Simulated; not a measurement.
Starting structure for Zr on the 1x1 (111) surface of rock-salt TiN (cut with top plane N), one in a 2x1 cell, started over a bridge between two top N atoms.

Host crystal: rock-salt TiN, a metal or without a clear band gap (PBE).

```
CELL_PARAMETERS angstrom
      6.00603     0.00000     0.00000
     -1.50151     2.60069     0.00000
      0.00000     0.00000    26.50000
ATOMIC_POSITIONS crystal
  N  0.33333 0.33333 0.37010
  N  0.83333 0.33333 0.37010
  Ti 0.16667 0.66667 0.39923
  Ti 0.66667 0.66667 0.39923
  N  0.00000 0.00000 0.45713
  N  0.50000 0.00000 0.45713
  Ti 0.33333 0.33333 0.50000
  Ti 0.83333 0.33333 0.50000
  N  0.16667 0.66667 0.54287
  N  0.66667 0.66667 0.54287
  Ti 0.00000 0.00000 0.60077
  Ti 0.50000 0.00000 0.60077
  N  0.33333 0.33333 0.62990
  N  0.83333 0.33333 0.62990
  Zr 0.08333 0.83333 0.72650
```

These are PBE (plane waves to 420 eV, PAW) values and carry that method's errors.

Set-up: 15 atoms, 6.9 Å thick at the start under the adsorbate (thin: gaps and levels are the slab's own); mesh 5x10x1; 0.1 eV smearing; dipole correction on; 6 atoms held, the rest relaxed; held to the start's symmetry, so lower structures may exist; spin-polarised, no spin-orbit, no U, no dispersion correction. Held atoms (counted from 1): 1, 2, 3, 4, 5, 6.

Task: Which atoms move most when this structure relaxes, how far, and what energy is gained?

Result: the energy falls by 4.42 eV. The run ends with a moment of 0.7 μB a cell. At the end it is bonded to 3 N + 3 Ti. In PBE it is, or lies within 0.03 eV of, the lowest of the starts that converged. Moves over a fifth of the largest (Å, atoms counted from 1):

| atom | Δx | Δy | Δz |
|---|---|---|---|
| Zr15 | 0.62 | -0.51 | -1.16 |

Path of the relaxation:

```
step  E − E_final (eV)  largest force component (eV/Å)
----  ----------------  ------------------------------
1                4.423                           1.984
3                2.927                           2.705
4                1.971                           2.807
6                0.759                           0.834
7                0.392                           1.131
9                0.005                           0.126
10               0.002                           0.095
12               0.000                           0.007
```
